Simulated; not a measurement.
## A computed series for K: response to strain

The reference is K in the bcc (W type) structure (space group Im-3m, No. 229; relaxed with 0.1 eV smearing).

```
CELL_PARAMETERS angstrom
     -2.64404     2.64404     2.64404
      2.64404    -2.64404     2.64404
      2.64404     2.64404    -2.64404
ATOMIC_POSITIONS crystal
  K  0.00000 0.00000 0.00000
```

Cartesian axes are those of the cell as printed.

Strains are applied to the cell and any free atomic positions relax.

Computed with an electronic-structure code, PBE, PAW, cutoff 420 eV, without spin-orbit coupling.

Notes on the quantities. pressure: mean of the normal stresses, compression positive; energy relative to the base: free energy F.

```
change                          pressure  energy relative to the base  volume per atom
------------------------------  --------  ---------------------------  ---------------
base                             0.0 GPa                   0 meV/atom         73.94 Å³
uniaxial strain ε_zz = −2.50 %   0.1 GPa                +0.6 meV/atom         72.09 Å³
uniaxial strain ε_zz = −1.50 %   0.1 GPa                +0.2 meV/atom         72.83 Å³
uniaxial strain ε_zz = −1.00 %   0.0 GPa                +0.1 meV/atom         73.20 Å³
uniaxial strain ε_zz = +0.50 %   0.0 GPa                 0.0 meV/atom         74.31 Å³
uniaxial strain ε_zz = +1.00 %   0.0 GPa                +0.1 meV/atom         74.68 Å³
uniaxial strain ε_zz = +1.50 %  -0.1 GPa                +0.2 meV/atom         75.05 Å³
uniaxial strain ε_zz = +2.00 %  -0.1 GPa                          [?]         75.42 Å³
uniaxial strain ε_zz = +2.50 %  -0.1 GPa                +0.5 meV/atom         75.79 Å³
uniaxial strain ε_zz = +3.00 %  -0.1 GPa                +0.8 meV/atom         76.16 Å³
```

Task: What belongs in the blanks?

Result: 
- uniaxial strain ε_zz = +2.00 %, energy relative to the base: +0.3 meV/atom

Stability against distortions was not tested.
